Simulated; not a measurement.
Consider the surface energy of the Pb(111) slab, the mean of its two faces. Reaction: 15 Pb (fcc) → cell A.

Cell A: a slab of Pb (fcc, Fm-3m) cut along (111), 15 atoms, hexagonal cell of 3.51 Å (10.6 Å²), symmetry P-3m1, 40.0 Å thick under 16 Å of vacuum, in-plane vectors held at the crystal's; planes from bottom to top: Pb × 15; all atoms within 0.5 Å of the crystal's sites, so no reconstruction; spin state with PBE: run without spin, k-point mesh 15×15×1.
```
CELL_PARAMETERS angstrom
      3.50663     0.00000     0.00000
      1.75332     3.03683     0.00000
      0.00000     0.00000    56.08417
ATOMIC_POSITIONS crystal
  Pb 0.33333 0.33333 0.14370
  Pb 0.66667 0.66667 0.19278
  Pb 0.00000 0.00000 0.24456
  Pb 0.33333 0.33333 0.29564
  Pb 0.66667 0.66667 0.34676
  Pb 0.00000 0.00000 0.39787
  Pb 0.33333 0.33333 0.44887
  Pb 0.66667 0.66667 0.50000
  Pb 0.00000 0.00000 0.55113
  Pb 0.33333 0.33333 0.60213
  Pb 0.66667 0.66667 0.65324
  Pb 0.00000 0.00000 0.70436
  Pb 0.33333 0.33333 0.75544
  Pb 0.66667 0.66667 0.80722
  Pb 0.00000 0.00000 0.85630
```

Reference: Pb (fcc, Fm-3m), 1 atom in the cell, a perfect crystal on lattice vectors that match the other cells', k-point mesh 15×15×16 on the run's own vectors.

All numbers come from an electronic-structure code, plane waves with PAW, the program's default PAW set, cutoff 420 eV, 500 eV for r2SCAN. The structures are at rest with PBE+D3(BJ), within the held lattices; other levels are single points on them. Neutral cells; Fermi-Dirac smearing of at most 0.10 eV in the solids, energies taken to zero width. The lattices are those relaxed with PBE+D3(BJ), so at other levels the solids can be strained, which adds to the spread. A dispersion term (D3(BJ), or D4 for r2SCAN) was computed beside these levels and is taken off wherever the name lacks it. Static lattices, no vibrational contributions. Cells are local rest points, mostly with their start's symmetry. Spin-orbit coupling is left out. No correction for cell size.

**Question.** What is the computed value (PBE+D3(BJ))?

**Answer.** 0.52 J/m², for 15 Pb (fcc) → cell A.

**Question.** List the value at the remaining levels and say how far they part.

**Answer.** 
```json
[
 {"Method": "PBE", "value (J/m²)": "0.24", "less PBE+D3(BJ)": "-0.28"},
 {"Method": "r2SCAN+D4", "value (J/m²)": "0.39", "less PBE+D3(BJ)": "-0.13"}
]
```

The levels span 0.28 J/m², from PBE (0.24) to PBE+D3(BJ) (0.52).
